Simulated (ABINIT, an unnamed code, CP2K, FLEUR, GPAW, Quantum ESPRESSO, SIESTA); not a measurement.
# Mg3Sb2 (P-3m1, 5 atoms in the cell) computed with different codes at matched settings

Self-consistent single point.

```
CELL_PARAMETERS angstrom
      2.28000    -3.94908     0.00000
      2.28000     3.94908     0.00000
      0.00000     0.00000     7.23000
ATOMIC_POSITIONS crystal
  Mg 0.00000 0.00000 0.00000
  Mg 0.33333 0.66667 0.63400
  Mg 0.66667 0.33333 0.36600
  Sb 0.33333 0.66667 0.22800
  Sb 0.66667 0.33333 0.77200
```

All programs got the same cell, k-point mesh and kind of occupations (in the unnamed code's words: kpoints.mp_grid.grid = 5 5 3; scf.occupations.method = fermi_dirac; scf.occupations.width = 0.02 eV); potentials, basis and cutoffs are each program's usual ones.

```
code                                                                                                                                model  pressure (GPa)  largest force (eV/Å)  gap on the mesh (eV)  k-points           cutoff
----------------  -----------------------------------------------------------------------------------------------------------------------  --------------  --------------------  --------------------  --------  ---------------
GPAW                                                                                         PBE, GPAW PAW datasets PBE (gpaw-data 1.0.1)            0.97                 0.118                 0.145        12           800 eV
SIESTA            GGA PBE, numerical atomic orbitals DZP, PseudoDojo PBE standard norm-conserving potentials (rewritten from UPF to PSML)            3.32                 0.401                     –        38      grid 350 Ry
FLEUR                                                                        PBE, all-electron FLAPW (FLEUR), scalar-relativistic valence               –                 0.130                 0.134        12  Kmax 4.1 1/bohr
unnamed                                                                                                            PBE, default PAW files            1.09                 0.126                 0.137        12          default
ABINIT                                                           PBE, norm-conserving pseudopotentials (PseudoDojo nc-sr-05 PBE standard)            1.12                 0.129                 0.126        12          1143 eV
Quantum ESPRESSO                                                                           PBE, GBRV 1.5 ultrasoft (PBE) pseudopotentials            1.08                 0.124                 0.137        12            40 Ry
CP2K                                                              PBE, GPW, DZVP-MOLOPT-SR-GTH basis, GTH-PBE potentials (GTH_POTENTIALS)            2.61                 0.974                     –        38     grid 1000 Ry
```

Size of the force on each atom (eV/Å): Sizes of forces hide their directions.

```tsv
code	Mg1	Mg2	Mg3	Sb4	Sb5
GPAW	0.000	0.039	0.039	0.118	0.118
SIESTA	0.000	0.066	0.066	0.401	0.401
FLEUR	0.000	0.044	0.044	0.130	0.130
unnamed code	0.000	0.043	0.043	0.126	0.126
ABINIT	0.000	0.031	0.031	0.129	0.129
Quantum ESPRESSO	0.000	0.043	0.043	0.124	0.124
CP2K	0.000	0.974	0.974	0.184	0.184
```

A dash marks a value that a program does not give, or that is left out as unsure.

No gap is tabulated for SIESTA and CP2K: it is not read from that output, or partly filled or unconverged empty levels leave it unsure.

Gaps are read on the mesh.

The spread over the programs that give each value: pressure within 2.35 GPa; largest force within 0.856 eV/Å; gap on the mesh within 0.019 eV.

The starting cell has typed, rounded lattice constants, without a prior relaxation at this level. On the unnamed code's run: Spin-orbit coupling is off.

Q: Why do the programs differ, and what cannot be compared?

A: Differences of this kind can come from the potentials, where these differ, and from what each basis and cutoff leave unconverged. The valence holds different numbers of electrons (GPAW 60, SIESTA 60, FLEUR 60, the unnamed code 60, ABINIT 60, Quantum ESPRESSO 60, CP2K 40). The zero of total energies and Fermi levels follows the potentials and each program's conventions, so they are not compared here. SIESTA and CP2K use small atom-centred bases, whose incompleteness enters pressures, forces and empty levels differently from a plane-wave cutoff. FLEUR treats all electrons, but the usual bases taken here (sphere radii, linearisation, local orbitals, empty states) were not tested for convergence, so the values are no reference for the others. The unnamed code's pressure is given at a fixed set of plane waves, as the other plane-wave codes print theirs. The programs reduce the same mesh by symmetry to different extents, which changes the work and not the result. In the pressure, SIESTA (by 2.24) and CP2K (by 1.52) lie more than 1 GPa from the median of the plane-wave programs. In the force vectors, SIESTA (by 0.276) and CP2K (by 0.934) lie more than 0.08 eV/Å from the median of the plane-wave programs.

Left out of this page: Elk (not drawn, or without a comparable value).

Keys are those of the unnamed code.
